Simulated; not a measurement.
An input (PBEsol/PAW, spin-orbit coupling left out, earlier PAW set):

Input:
```yaml
crystal:
  lattice:
    - [2.6598368763, 0, 0]
    - [1.3299184381, 2.3034863048, 0]
    - [1.3299184381, -0.7678287683, 2.0362476422]
  atoms:
    - { symbol: N, position: [0.5, 0.75, 0.25] }
    - { symbol: B, position: [0, 0, 0] }
basis: { ecutwfc: 420, ecutrho_ratio: 4, xc_grid: 2, fft_grid_basis: typed }
kpoints: { mp_grid: { grid: [16, 16, 16] } }
hamiltonian:
  xc: pbesol
  dispersion: none
  pseudopotentials: { paw: { folder: ./paw }, kind: paw }
scf: { occupations: { method: fermi_dirac, width: 0.05 } }
relax: { f_tol: 0.005, max_steps: 50, cell: { stress_tol: 0.01, fix: [a, b, gamma] } }
output: { forces: true, stress: true }
checkpoint: { write: state.ck, write_every: 1000 }
```

Q: Which symmetry and how many k-points will the program report, and about how many plane waves at Γ?

A: Space group R3m (ITA 160) with 6 operations, k-points 417 of 4096, and 253 plane waves at Γ.

Q: And the final pressure?

A: -25.04 GPa (compression positive).

The cells carry an imposed strain or load. No phonon test of stability was made. The cell was made from BN in the zinc blende structure (space group F-43m, No. 216) by this change: biaxial strain +4.34 %, plane normal [111], relaxed out of plane.
